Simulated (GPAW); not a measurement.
**Equation of state of rutile-structure SiO2 (space group 136): energy against volume (GPAW, PBE)**

```
CELL_PARAMETERS angstrom
      4.10568     0.00000     0.00000
      0.00000     4.10568     0.00000
      0.00000     0.00000     2.62252
ATOMIC_POSITIONS crystal
  Si 0.00000 0.00000 0.00000
  Si 0.50000 0.50000 0.50000
  O  0.30600 0.30600 0.00000
  O  0.80600 0.19400 0.50000
  O  0.19400 0.80600 0.50000
  O  0.69400 0.69400 0.00000
```

Method of the run: PBE, GPAW PAW datasets PBE (gpaw-data 1.0.1) (plane waves; GPAW). Settings: mode = pw; ecut = 1040 eV; xc = PBE; kpts = 8 8 12; mesh shift (steps) = 0 0 0; occupations.name = fermi-dirac; occupations.width = 0.01 eV; nbands = -8; convergence.density = 1e-05 e/electron; convergence.energy = 1e-05 eV/electron; convergence.bands = -6; symmetry.symmorphic = false; symmetry.tolerance = 0.0005; maxiter = 100. The cell above is the first row's. The rows scale it uniformly. In all rows fractional positions and the k mesh are held. E is the free energy at the stated smearing, counted from the lowest row.

| V (Å^3/atom) | E (meV/atom) |
|---|---|
| 7.368 | ? |
| 7.528 | 47.18 |
| 7.688 | 24.36 |
| 7.848 | 9.39 |
| 8.008 | 1.51 |
| 8.169 | 0.00 |
| 8.329 | 4.23 |
| 8.489 | 13.65 |
| 8.649 | 27.72 |

Task: Fit E against V with the third-order Birch-Murnaghan form, a cubic in V^(-2/3), and predict the withheld value at V = 7.368.

Result: With u = V^(-2/3) - 0.248, the rows have u = 0.012344, 0.008719, 0.005218, 0.001833, -0.001460, -0.004628, -0.007695, -0.010668. Least squares gives E = -0.085 + 354.99·u + 279366·u² + 167033·u³. Residuals (row less fit): 0.001, 0.001, -0.008, 0.005, 0.008, -0.009, 0.001, 0.001; standard error 0.008 (degrees of freedom: 4). Its minimum lies at u = -0.000636, so V0 = (0.247364)^(-3/2) = 8.128. There d²E/du² = 558100 and d³E/du³ = 1002000, so B0 = (4/9) × 8.128^(-7/3) × 558100 × 0.160218 = 299 GPa (the last factor turns the table's units into GPa), and B0' = 4 + (2/3) × 0.247364 × (1002000)/558100 = 4.3. The program's pressures in the fitted runs (not shown) pass through zero at V = 8.13, 0.01 % from this V0. At the withheld row, u = 0.016099, so E = -0.085 + 354.99 × 0.016099 + 279366 × 0.016099² + 167033 × 0.016099³ = 78.732 meV/atom. The calculation gives 78.71 meV/atom, 0.022 meV/atom below the prediction (under 0.05 % of the range of E in the table). The row lies outside the fitted rows, so this is an extrapolation. From the scatter of the fitted rows alone, a prediction at this place has a standard error of 0.023 meV/atom, so the miss is 1.0 times that.

Carrying the step between the two nearest rows on in a straight line would have given 70.00, off by 8.71; series whose last step already gives the withheld value aren't shown. The scan was laid around a cell of about the measured size, scaled by a guess for this functional; axis ratios and inner coordinates come from that cell. This is stishovite, a high-pressure phase. The runs keep the symmetry of the cell, so they don't test it for distortions. The shape of the cell and the inner coordinates aren't relaxed, so V0 and B0 belong to this uniform scaling; a relaxed crystal lies no higher in energy and is usually softer (forces reach 0.60 eV/Å in these rows). Cutoffs and mesh are single choices, not tested for convergence of this quantity. Series with a scatter that would blur these digits, or in which a gap closes, are not shown. Nor are scans whose minimum lies at an end fitted in this form.
